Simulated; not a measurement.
Consider a (001) superlattice of 5 layers of MgO and 1 of TiN (both in the rock salt type), in-plane lattice that of MgO; the cell holds Mg5O5Ti1N1.

Level of theory: PBE (plane waves to 420 eV, PAW). Scalar-relativistic, without spin–orbit coupling; the runs are not spin-polarised. Its k-point mesh 12×12×3, Fermi–Dirac width 0.05 eV.

Q: Predict its period.

A: The period is 12.90 Å. The in-plane lattice vector is 3.008 Å.
